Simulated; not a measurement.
Levels about the gap of amorphous Si₃₀N₄₂Ca₃ (75 atoms in a cell of 869 Å³, 2.96 g/cm³; zone centre alone, so wide bands show as single levels with stretches between that a denser mesh fills), at the geometry that PBE relaxed, where it gives 0.1 GPa on a denser mesh. The participation number counts the atoms over which a state spreads; weights are charges in smoothed Voronoi cells. The levels come from a single point, so bond lengths are those of that geometry. Method of the levels: PBE, scalar-relativistic without spin-orbit coupling. Sampling: the zone centre alone; Fermi-Dirac width 0.02 eV; no spin polarisation. At PBE the listed filled levels spread over fewer atoms than the listed empty ones, and the highest filled and lowest empty levels lie 2.75 eV apart at the zone centre.

It comes from a melt-quench run on a machine-learned potential (CHGNet), relaxed afterwards by DFT. N atoms were pushed apart under 1.9 Å during the dynamics, to hinder bonds among them. The hot cell started wider than the set density and was brought back towards it in steps. It is the lowest in DFT energy of 2 quenches. It is a model cell: composition and starting density were chosen by hand, and all elements were melted together. No dispersion term was used. Its density started from a set value of 3.00 and ended at 2.96 g/cm³. Cooling (nominally 300 K/ps over its main leg) ran many orders faster than in experiment, which tends to leave more defects and strain. A cell of this size samples the disorder only roughly. Volume and shape were free in the relaxation.

```
E - E(highest filled), eV  filling  participation number        largest on  weight N  weight Si  weight Ca
-------------------------  -------  --------------------  ----------------  --------  ---------  ---------
-0.52                       filled                  16.8   N, 3 neighbours      0.88       0.11       0.01
-0.45                       filled                  14.3   N, 3 neighbours      0.89       0.10       0.01
-0.41                       filled                  18.8   N, 3 neighbours      0.89       0.09       0.02
-0.30                       filled                  11.6   N, 3 neighbours      0.88       0.10       0.02
-0.21                       filled                  13.1   N, 3 neighbours      0.89       0.10       0.01
-0.12                       filled                  12.7   N, 3 neighbours      0.89       0.10       0.01
0.00                        filled                   8.1   N, 3 neighbours      0.89       0.10       0.01
2.75                         empty                  36.7  Si, 5 neighbours      0.50       0.44       0.06
3.41                         empty                  39.6  Si, 4 neighbours      0.45       0.45       0.10
3.64                         empty                  35.0  Si, 4 neighbours      0.43       0.48       0.09
3.77                         empty                  31.5  Si, 4 neighbours      0.45       0.49       0.06
3.90                         empty                  38.7  Si, 4 neighbours      0.45       0.48       0.07
3.92                         empty                  22.1  Ca, 3 neighbours      0.41       0.41       0.17
4.11                         empty                  30.9  Ca, 3 neighbours      0.43       0.44       0.13
```

Most localised among these is the filled level at +0.00 eV, on a N atom, which has 3 neighbours (Si 1.64 Å, Si 1.69 Å, Ca 2.37 Å).
